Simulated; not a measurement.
**Pulling apart fcc Cu on a (110) plane**

A periodic column of 10 atoms of fcc Cu on a (110) plane, 12.8 Å high with a cross-section of 9.32 Å², is opened rigidly by δ between two planes (Cu and Cu) that lie 1.28 Å apart in the crystal; no atom relaxes. E is the energy per area over the closed crystal. It reaches 3.20 J/m² at δ = 3.5 Å and 3.242 J/m² at 7 Å, which is taken as W, the work of separation into unrelaxed faces. Rose's binding relation, made for metals, has E = W·[1 - (1 + t)·exp(-t)] with t = δ/λ, so each row gives a t, and t should be a line through zero in δ. At large t a small error in W moves t much: 1 % in W is about 0.05 at t = 3. All values below come from PBE (plane waves to 420 eV, PAW). All rows share a 16×12×4 k mesh and Fermi-Dirac smearing of 0.1 eV (energies taken to zero smearing), without spin polarisation or spin-orbit coupling.

| δ (Å) | t | E (J/m²) |
|---|---|---|
| 0.30 | 0.51 | 0.305 |
| 0.45 | 0.76 | 0.579 |
| 0.60 | 1.02 | 0.877 |
| 0.80 | 1.35 | 1.272 |
| 1.00 | 1.69 | 1.637 |
| 1.70 | ? | ? |

Fit t of the 5 rows that show it with a straight line. With u = δ - 0.63, the rows have u = -0.33000, -0.18000, -0.03000, 0.17000, 0.37000. Means: u 0, t 1.066. About the means, the sum of products is 0.51910 and the sum of squares of u is 0.30800; the slope is their ratio. Least squares gives t = 1.066 + 1.685·u. Residuals (row less fit): 0.000, -0.003, 0.005, -0.002, 0.001; standard error 0.003 (degrees of freedom: 3). The slope gives λ = 0.59 Å, and the line's value at δ = 0 is 0.00, where the relation has zero. The relation's largest opening stress is W/(e·λ) = 3.242/(2.718 × 0.59) × 10 = 20 GPa; the steepest step between computed openings has 20 GPa.

Predict the withheld t at δ = 1.70 from the fit, and compare with the calculation.

u = 1.07000, so t = 1.066 + 1.685 × 1.07000 = 2.869. The calculation gives 2.91, 0.041 above the prediction (1.7 % of the range of t in the table). The row lies outside the fitted rows, so this is an extrapolation.

 Openings of 0.15, 1.3, 2.2 and 2.8 Å were run too and aren't shown. Only series are tabulated where E rises all the way to W of 0.6 J/m² or more and the shown t lie near a line through zero, so the table doesn't show how often the relation holds.

In energy, the predicted t means E = 3.242 × [1 - (1 + 2.87)·exp(-2.87)] = 2.53 J/m², against 2.55 J/m² from the run.

Each row is one calculation, so residuals can be the form's limits or numerical noise.
